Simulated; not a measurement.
Consider a 32-atom cell of (B,Al)N started in the wurtzite structure, site fractions B 0.625, Al 0.375, short-range order -0.24 in the first shell of the mixed sites (0 is random, a negative value favours unlike neighbours), space group Cm at the end. Its start:

```yaml
crystal:
  lattice:
    - [5.75714, 0.12109, -0.00506]
    - [-2.77370, 4.80419, 0.00000]
    - [-0.00822, -0.00475, 8.88591]
  atoms:
    - { symbol: B, position: [0.15694, 0.32337, 0.00083] }
    - { symbol: B, position: [0.14444, 0.33127, 0.49988] }
    - { symbol: B, position: [0.15694, 0.83357, 0.00083] }
    - { symbol: B, position: [0.14443, 0.81316, 0.49988] }
    - { symbol: Al, position: [0.68273, 0.34137, 0.01239] }
    - { symbol: Al, position: [0.65040, 0.32520, 0.47377] }
    - { symbol: Al, position: [0.67882, 0.83941, 0.99612] }
    - { symbol: B, position: [0.76088, 0.88044, 0.51076] }
    - { symbol: B, position: [0.22924, 0.11462, 0.25899] }
    - { symbol: Al, position: [0.33122, 0.16561, 0.75100] }
    - { symbol: Al, position: [0.33109, 0.66555, 0.25488] }
    - { symbol: Al, position: [0.34110, 0.67055, 0.72980] }
    - { symbol: B, position: [0.84062, 0.16514, 0.25720] }
    - { symbol: B, position: [0.85707, 0.18629, 0.74481] }
    - { symbol: B, position: [0.84062, 0.67548, 0.25720] }
    - { symbol: B, position: [0.85707, 0.67078, 0.74481] }
    - { symbol: N, position: [0.13968, 0.29978, 0.18389] }
    - { symbol: N, position: [0.13364, 0.31362, 0.67313] }
    - { symbol: N, position: [0.13968, 0.83990, 0.18389] }
    - { symbol: N, position: [0.13364, 0.82002, 0.67313] }
    - { symbol: N, position: [0.71411, 0.35705, 0.22046] }
    - { symbol: N, position: [0.69068, 0.34534, 0.69210] }
    - { symbol: N, position: [0.68823, 0.84412, 0.20257] }
    - { symbol: N, position: [0.70431, 0.85215, 0.67959] }
    - { symbol: N, position: [0.28787, 0.14394, 0.42689] }
    - { symbol: N, position: [0.31994, 0.15997, 0.95637] }
    - { symbol: N, position: [0.28029, 0.64015, 0.45681] }
    - { symbol: N, position: [0.31373, 0.65687, 0.95133] }
    - { symbol: N, position: [0.84913, 0.15123, 0.43416] }
    - { symbol: N, position: [0.87616, 0.18906, 0.92319] }
    - { symbol: N, position: [0.84913, 0.69790, 0.43416] }
    - { symbol: N, position: [0.87616, 0.68710, 0.92319] }
```

The mixing enthalpy is taken against the end members in the wurtzite type (which need not be the stable form of BN), relaxed in the same cell and mesh.

Levels used, each named beside its values: PBE (plane waves to 420 eV, PAW); HSE06 (plane waves to 420 eV, PAW). Geometries and values that name no level are of the first. Scalar-relativistic, without spin–orbit coupling; PBE gaps are too small against experiment. The end members' gaps are taken over the mesh alone, which misses the K point of the primitive cell, where wurtzite BN has its conduction-band minimum, so BN's full PBE gap is somewhat smaller than listed. Its k-point mesh 4×4×2, Fermi–Dirac width 0.01 eV. HSE06 ran on meshes of its own (3×3×2); its edges and gaps are taken over the mesh and over extra points off it, mostly where PBE has its edges.

```
end member  weight  volume per atom (Å³)  PBE gap (eV)
----------  ------  --------------------  ------------
BN           0.625                  5.97          5.54
AlN          0.375                 10.65          4.03
```

Predict the alloy's volume, bond lengths, mixing enthalpy and gap.


```
Item                                                                                               Value
----------------------------------------------------------  --------------------------------------------
volume per atom                                                                                  7.65 Å³
B–N bonds                                                   1.631 Å on average, from 1.535 to 1.845 (40)
Al–N bonds                                                  1.846 Å on average, from 1.811 to 1.931 (24)
mixing enthalpy per site of the mixed sublattice                                                 541 meV
departure of the mean lattice parameter from Vegard's line                                        +0.6 %
PBE gap over the mesh and listed points off it                                                   4.41 eV
HSE06 gap (3×3×2 mesh)                                                                           5.73 eV
```
